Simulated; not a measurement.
Consider LiTaO₃ (space group R3c, No. 161).

```
LiTaO3
1.0
    2.59590     1.49875     4.64067
   -2.59590     1.49875     4.64067
    0.00000    -2.99749     4.64067
Li Ta O
2 2 6
Cartesian
  0.00000   0.00000   9.82427
  0.00000   0.00000   2.86327
  0.00000   0.00000  13.75178
  0.00000   0.00000   6.79078
 -0.63224   1.45705   8.15027
  1.57796  -0.18099   8.15027
 -0.94572  -1.27606   8.15027
  1.01794   1.31775   5.82993
  0.63224  -1.54044   5.82993
 -1.65018   0.22269   5.82993
```

Cartesian axes are those of the cell as printed.

Level of theory: PBE/PAW, scalar-relativistic without spin-orbit coupling.

Perturbation: a pure shear with ε_xy = ε_yx = -0.0089; the atoms relax in the strained cell.

Problem. Predict the new stress.

Solution. The stress (xx, yy, zz, yz, xz, xy; compression positive) is (0.05, -0.02, 0.03, -0.03, -0.08, 1.49) GPa.

Problem. How does this affect the largest internal atomic displacement?

Solution. The largest internal atomic displacement comes out as 0.018 Å.

Problem. What does the calculation give for the energy relative to the base after the change?

Solution. The energy goes up by 0.9 meV/atom.

Whether these cells are dynamically stable was not tested.
